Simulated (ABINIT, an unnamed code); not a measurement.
An unnamed-code input for a self-consistent single point of CsLiBr2 (P4/nmm, 8 atoms in the cell) (DFT, LDA (PW92), plane waves, PAW files made with PBE):

Unnamed-code input:
```yaml
crystal:
  lattice:
    - [5.077615, 0.000000, 0.000000]
    - [0.000000, 5.077615, 0.000000]
    - [0.000000, 0.000000, 9.731459]
  atoms:
    - { symbol: Cs, position: [0.000000, 0.500000, 0.300030] }
    - { symbol: Cs, position: [0.500000, 0.000000, 0.699970] }
    - { symbol: Li, position: [0.500000, 0.000000, 0.082480] }
    - { symbol: Li, position: [0.000000, 0.500000, 0.917520] }
    - { symbol: Br, position: [0.000000, 0.500000, 0.665920] }
    - { symbol: Br, position: [0.500000, 0.000000, 0.334080] }
    - { symbol: Br, position: [0.000000, 0.000000, 0.000000] }
    - { symbol: Br, position: [0.500000, 0.500000, 0.000000] }
kpoints:
  mp_grid: { grid: [3, 3, 2] }
hamiltonian:
  xc: lda
  pseudopotentials: { paw: { folder: ./paw }, kind: paw }
scf:
  occupations: { method: fixed }
output:
  forces: true
  eigenvalues: true
  stress: true
```

Problem. Translate this input to ABINIT.

Solution. This is the input that was run; spellings and numerical settings could be chosen otherwise.

```
# CsLiBr2, PseudoDojo nc-sr-04 LDA standard
pp_dirpath "./"
pseudos "Cs.upf, Li.upf, Br.upf"
acell 3*1.0
rprim
         9.5953017163    0.0000000000    0.0000000000
         0.0000000000    9.5953017163    0.0000000000
         0.0000000000    0.0000000000   18.3897923030
natom 8
ntypat 3
znucl 55 3 35
typat 1 1 2 2 3 3 3 3
xcart
         0.0000000000    4.7976508581    5.5174893847
         4.7976508581    0.0000000000   12.8723029183
         4.7976508581    0.0000000000    1.5167900692
         0.0000000000    4.7976508581   16.8730022339
         0.0000000000    4.7976508581   12.2461304904
         4.7976508581    0.0000000000    6.1436618126
         0.0000000000    0.0000000000    0.0000000000
         4.7976508581    4.7976508581    0.0000000000
ecut 1007 eV
ixc 7
occopt 1
nband 29
kptopt 1
ngkpt 3 3 2
nshiftk 1
shiftk 0 0 0
nstep 60
tolvrs 1.0e-10
diemac 12
prtwf 0
prtden 0
enunit 2
```

Basis, cutoffs, solver keys and any potentials are the target program's own. This input uses DFT, LDA (PW92), plane waves, norm-conserving pseudopotentials (PseudoDojo nc-sr-04 LDA standard). LDA parametrisations can differ slightly between programs.

The starting cell comes from a database of computed structures (which also holds hypothetical and non-ambient phases and stackings), without a prior relaxation at this level. For this run, on top of that: lattice scaled by 0.98.
